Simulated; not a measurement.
A computed series for MnAlGe: pressure series

Start from MnAlGe (space group P4/nmm, No. 129; a = 3.850 Å, c = 5.821 Å; ferromagnetic).

Cell and atoms are relaxed at each pressure.

Level of theory: PBEsol/PAW, no SOC.

Two rows of this table had their results exchanged by mistake.

```tsv
pressure	volume per atom (Å³)	shortest distance (Å)	band gap
pressure −2 GPa	14.60	2.510	zero
pressure −1 GPa	14.31	2.495	zero
pressure 0.3 GPa	14.35	2.497	zero
pressure 0.7 GPa	14.49	2.504	zero
pressure 1.5 GPa	14.22	2.491	zero
pressure 3 GPa	14.08	2.483	zero
pressure 5 GPa	13.90	2.474	zero
pressure 7.5 GPa	13.69	2.463	zero
pressure 10 GPa	13.49	2.453	zero
```

### Question
Which two?

### Answer
The rows for pressure −1 GPa and pressure 0.7 GPa: the volume has to fall steadily with pressure, so 14.49 Å³ belongs to pressure −1 GPa and 14.31 Å³ to pressure 0.7 GPa.

The magnetic state is the one reached from the starting moments; the real material's order can differ, and small cells can't hold many antiferromagnetic ones. Load acts through the strain it causes; cell and atoms are relaxed under it. No phonon test of stability was made. Competing high-pressure phases were not computed.
